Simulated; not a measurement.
Step 1 of the relaxation of Ru vacancy in RuAl (Pm-3m), charge 0: positions (Å) and forces (eV/Å). All values below come from PBE, PAW (plane waves to 420 eV). 4×4×4 shifted k-points, no spin polarisation. The relaxation began from host sites. No random moves were made, so the site's symmetry is held.

```
53
Lattice="9.0118 0.0000 0.0000 0.0000 9.0118 0.0000 0.0000 0.0000 9.0118" Properties=species:S:1:pos:R:3:forces:R:3 pbc="T T T"
Al     0.0000     0.0000     0.0000    0.0850    0.0850    0.0850
Al     0.0000     0.0000     3.0039    0.0850    0.0850   -0.0850
Ru     1.5020     1.5020     4.5059    0.0000    0.0000   -0.0349
Al     0.0000     0.0000     6.0079   -0.0366   -0.0366    0.0000
Ru     1.5020     1.5020     7.5099    0.0000    0.0000    0.0349
Al     0.0000     3.0039     0.0000    0.0850   -0.0850    0.0850
Ru     1.5020     4.5059     1.5020    0.0000   -0.0349    0.0000
Al     0.0000     3.0039     3.0039    0.0850   -0.0850   -0.0850
Ru     1.5020     4.5059     4.5059    0.0000   -0.1530   -0.1530
Al     0.0000     3.0039     6.0079   -0.0366    0.0366    0.0000
Ru     1.5020     4.5059     7.5099    0.0000   -0.1530    0.1530
Al     0.0000     6.0079     0.0000   -0.0366    0.0000   -0.0366
Ru     1.5020     7.5099     1.5020    0.0000    0.0349    0.0000
Al     0.0000     6.0079     3.0039   -0.0366    0.0000    0.0366
Ru     1.5020     7.5099     4.5059    0.0000    0.1530   -0.1530
Al     0.0000     6.0079     6.0079    0.0484    0.0000    0.0000
Ru     1.5020     7.5099     7.5099    0.0000    0.1530    0.1530
Al     3.0039     0.0000     0.0000   -0.0850    0.0850    0.0850
Ru     4.5059     1.5020     1.5020   -0.0349    0.0000    0.0000
Al     3.0039     0.0000     3.0039   -0.0850    0.0850   -0.0850
Ru     4.5059     1.5020     4.5059   -0.1530    0.0000   -0.1530
Al     3.0039     0.0000     6.0079    0.0366   -0.0366    0.0000
Ru     4.5059     1.5020     7.5099   -0.1530    0.0000    0.1530
Al     3.0039     3.0039     0.0000   -0.0850   -0.0850    0.0850
Ru     4.5059     4.5059     1.5020   -0.1530   -0.1530    0.0000
Al     3.0039     3.0039     3.0039   -0.0850   -0.0850   -0.0850
Ru     4.5059     4.5059     4.5059    0.0473    0.0473    0.0473
Al     3.0039     3.0039     6.0079    0.0366    0.0366    0.0000
Ru     4.5059     4.5059     7.5099    0.0473    0.0473   -0.0473
Al     3.0039     6.0079     0.0000    0.0366    0.0000   -0.0366
Ru     4.5059     7.5099     1.5020   -0.1530    0.1530    0.0000
Al     3.0039     6.0079     3.0039    0.0366    0.0000    0.0366
Ru     4.5059     7.5099     4.5059    0.0473   -0.0473    0.0473
Al     3.0039     6.0079     6.0079   -0.0484    0.0000    0.0000
Ru     4.5059     7.5099     7.5099    0.0473   -0.0473   -0.0473
Al     6.0079     0.0000     0.0000    0.0000   -0.0366   -0.0366
Ru     7.5099     1.5020     1.5020    0.0349    0.0000    0.0000
Al     6.0079     0.0000     3.0039    0.0000   -0.0366    0.0366
Ru     7.5099     1.5020     4.5059    0.1530    0.0000   -0.1530
Al     6.0079     0.0000     6.0079    0.0000    0.0484    0.0000
Ru     7.5099     1.5020     7.5099    0.1530    0.0000    0.1530
Al     6.0079     3.0039     0.0000    0.0000    0.0366   -0.0366
Ru     7.5099     4.5059     1.5020    0.1530   -0.1530    0.0000
Al     6.0079     3.0039     3.0039    0.0000    0.0366    0.0366
Ru     7.5099     4.5059     4.5059   -0.0473    0.0473    0.0473
Al     6.0079     3.0039     6.0079    0.0000   -0.0484    0.0000
Ru     7.5099     4.5059     7.5099   -0.0473    0.0473   -0.0473
Al     6.0079     6.0079     0.0000    0.0000    0.0000    0.0484
Ru     7.5099     7.5099     1.5020    0.1530    0.1530    0.0000
Al     6.0079     6.0079     3.0039    0.0000    0.0000   -0.0484
Ru     7.5099     7.5099     4.5059   -0.0473   -0.0473    0.0473
Al     6.0079     6.0079     6.0079    0.0000    0.0000    0.0000
Ru     7.5099     7.5099     7.5099   -0.0473   -0.0473   -0.0473
```

The cell's energy here lies 0.074 eV above the relaxed end, reached after 4 steps.
